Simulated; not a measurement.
A structure of alpha-tellurene on alpha-tellurene (facing atoms over hollows or bridges) off equilibrium:

```xyz
6
Lattice="4.1584 0.0000 0.0000 -2.0792 3.6013 0.0000 0.0000 0.0000 28.6540" Properties=species:S:1:pos:R:3 pbc="T T T"
Te     2.0792     1.2004     9.0000
Te     0.0000     0.0000    10.8384
Te     0.0000     2.4009    12.6768
Te     1.7327     3.0011    15.9768
Te    -0.3465     1.8006    17.8152
Te     1.7327     0.6002    19.6536
```

Method: PBE+D3(BJ) (plane waves to 420 eV, PAW). Scalar-relativistic, without spin–orbit coupling. Its k-point mesh 9×9×1, Fermi–Dirac width 0.01 eV. A dipole correction is on.

**Question.** What forces act on the atoms (eV/Å, in the order given)?

**Answer.** 
| atom | Fx | Fy | Fz |
|---|---|---|---|
| Te1 | -0.017 | 0.006 | 0.037 |
| Te2 | 0.010 | -0.017 | -0.029 |
| Te3 | -0.032 | -0.005 | 0.112 |
| Te4 | 0.032 | 0.005 | -0.112 |
| Te5 | -0.010 | 0.017 | 0.029 |
| Te6 | 0.017 | -0.006 | -0.037 |
